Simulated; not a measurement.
# Contacts to AlAs-zb (001, As face)

Plane-wave PAW runs of the program at PBE, 420 eV, without spin–orbit coupling and spin-polarised for magnetic metals alone: periodic stacks cut from bulk faces, the metal strained to the host, one local minimum each, barriers from the potential line-up.

| metal face | host face | atoms; faces of host | metal; metal's strain (%) | hole barrier (eV) | electron barrier (eV) |
|---|---|---|---|---|
| (1) Ir (001) | AlAs-zb (001) | 23; As/As | Ir/Ir; +4.6 | 1.30 | 0.20 |
| (2) Pt (001) | AlAs-zb (001) | 23; As/As | Pt/Pt; +2.0 | [?] | [?] |
| (3) Sc (001) | AlAs-zb (001) | 53; As/As | Sc/Sc; -0.4 and +3.5 (two in-plane directions) | 0.94 | 0.56 |
| (4) Sn (001) | AlAs-zb (001) | 34; As/As | Sn/Sn; -3.5 | [?] | [?] |

Task: What belongs in the gaps?

Result: 
- (2) Pt (001), hole barrier (eV): 1.12
- (2) Pt (001), electron barrier (eV): 0.38
- (4) Sn (001), hole barrier (eV): 0.60
- (4) Sn (001), electron barrier (eV): 0.90
